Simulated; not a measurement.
Consider this model of liquid or glassy (it is in mid-quench) C₈₀. The frame is taken from the quench, at a set temperature of 3262 K (mean kinetic temperature of the ramp that ends there 4579 K), run with the CHGNet potential and a short-range wall. The volume is set by the preparation, not predicted. It is a model cell: composition and starting density were chosen by hand, and all elements were melted together. Levels lie close to the Fermi energy in this frame, and no moments were tried. The stretch lasted under a few ps.

```xyz
80
Lattice="9.1425 0.0000 0.0000 0.0000 9.1425 0.0000 0.0000 0.0000 9.1425" Properties=species:S:1:pos:R:3 pbc="T T T"
C      3.3218     5.0040     7.9774
C      2.8917     8.5298     8.1910
C      3.5012     5.1298     5.9067
C      1.8168     7.7231     8.9004
C      6.9347     8.3777     2.5777
C      8.4949     6.0890     3.6617
C      8.5998     2.8533     8.4933
C      5.8890     5.4297     8.7217
C      2.9396     2.8268     9.0819
C      5.9492     2.6314     4.5882
C      1.0579     5.9041     6.5823
C      5.6405     1.0431     7.6683
C      7.1250     7.5446     3.5524
C      4.9725     5.4516     1.5680
C      6.7757     1.1409     6.6890
C      3.0469     3.8879     1.9521
C      3.8618     5.6019     4.8189
C      0.3548     2.4296     5.2620
C      0.0205     7.7165     5.3491
C      2.2313     0.5537     7.5963
C      2.7195     6.3613     3.6917
C      4.4488     4.6329     7.3969
C      6.6532     3.5575     7.0998
C      8.4604     7.3313     0.7806
C      1.6186     9.1230     6.3760
C      2.3522     4.6536     7.0615
C      1.7509     0.3782     4.0523
C      0.1287     1.4754     2.0300
C      8.8249     0.9413     1.0200
C      6.2153     5.0726     1.6764
C      6.3578     8.6813     0.4838
C      3.5647     4.8249     1.3213
C      0.4150     7.4798     1.6355
C      0.5194     3.1475     6.1644
C      5.6521     6.7858     3.9255
C      0.0117     5.3232     5.8674
C      2.9161     2.4346     1.2605
C      5.6989     4.4840     7.8265
C      8.6091     1.7955     9.1309
C      4.3392     7.6449     0.2754
C      3.2729     7.5077     1.2612
C      8.6771     2.4947     3.1249
C      3.3503     7.1993     2.5992
C      4.6339     7.7948     3.5469
C      8.9085     1.6619     4.3101
C      6.1823     1.9536     3.1109
C      5.2212     6.3191     0.3531
C      2.1760     1.9673     7.8397
C      1.5693     1.2562     2.9962
C      1.4225     5.6410     4.0469
C      7.3970     0.4368     5.8303
C      0.6551     8.2421     6.6663
C      6.9284     3.1271     3.1805
C      3.4269     4.3055     9.0879
C      5.5529     0.2071     8.7274
C      3.1091     0.7285     3.1136
C      7.1120     4.3352     2.5487
C      1.8235     3.0606     7.0675
C      4.2873     8.3175     8.2520
C      0.2505     3.7825     2.9991
C      2.9487     4.0357     3.2006
C      0.1592     6.3108     4.8877
C      5.4209     5.8032     4.9120
C      8.3552     4.7643     3.0771
C      1.5690     4.0888     3.6791
C      0.9638     7.3893     7.8457
C      8.4218     5.9459     0.2824
C      8.0537     8.3738     4.3492
C      1.5938     0.6772     5.1352
C      7.5498     5.6842     8.4601
C      8.7808     4.1776     6.5119
C      7.8965     3.9288     7.7786
C      7.1720     7.9494     1.0890
C      1.8939     7.4158     1.1404
C      7.7488     0.5803     4.4652
C      2.7544     1.7547     2.2342
C      6.1663     2.5412     6.2156
C      5.8006     0.8370     3.2729
C      4.4365     0.1021     3.4788
C      8.9175     7.2343     2.8993
```

All values below come from PBE, scalar-relativistic without spin-orbit coupling (plane waves to 420 eV, PAW). Sampling: one k-point at (1/4, 1/4, 1/4); Fermi-Dirac width 0.1 eV; no spin polarisation. One k-point is coarse where levels lie close to the Fermi energy, as here: forces can move by some tenths of an eV/Å on a denser mesh.

Task: What static pressure (without the ions' kinetic part) does the frame have on this sampling and cutoff?

Result: 9.41 GPa

Task: Which atoms bear the largest forces, and how large is the r.m.s. force component?

Result: C69 (19.03 eV/Å along [-0.12, 0.08, 0.99]), C27 (18.47 eV/Å along [0.28, -0.10, -0.95]), C76 (16.81 eV/Å along [-0.19, -0.67, 0.72]), C37 (13.92 eV/Å along [0.12, 0.69, -0.71]), C78 (13.72 eV/Å along [-0.37, -0.93, 0.02]), C18 (13.64 eV/Å along [-0.21, -0.75, -0.63]), C34 (12.50 eV/Å along [0.44, 0.37, 0.81]), C46 (11.24 eV/Å along [0.08, 0.99, 0.12]). The r.m.s. component is 4.05 eV/Å.
